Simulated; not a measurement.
## Ge (space group P6_3/mmc, No. 194; a cell from a computed database, its experimental status unchecked)

```cif
data_Ge4
_chemical_formula_sum 'Ge4'
_space_group_name_H-M_alt 'P63/mmc'
_space_group_IT_number 194
_space_group_name_Hall '-P 6c 2c'
_cell_length_a 4.06067
_cell_length_b 4.06067
_cell_length_c 6.69073
_cell_angle_alpha 90.000
_cell_angle_beta 90.000
_cell_angle_gamma 120.000
loop_
_atom_site_label
_atom_site_type_symbol
_atom_site_symmetry_multiplicity
_atom_site_Wyckoff_symbol
_atom_site_fract_x
_atom_site_fract_y
_atom_site_fract_z
_atom_site_occupancy
Ge1 Ge 4 f 0.66667 0.33333 0.06274 1
```

Calculations: Kohn–Sham DFT with the PBE functional, run with PAW and 420 eV plane waves, scalar-relativistic without spin-orbit coupling, earlier PAW set. Settings: 9×9×5 k-points, 0.05 eV Fermi–Dirac smearing.

| Item | Value |
|---|---|
| Volume per atom | 23.89 Å³ |
| Density | 5.05 g/cm³ |
| Band gap | zero |
| Total energy | -4294.972 eV/atom (σ→0; compares only within this code and set-up) |

Whether these cells are dynamically stable was not tested. This is not the structure that Ge has at room temperature and ambient pressure. The zero or small gap of Ge can change with the level of theory.
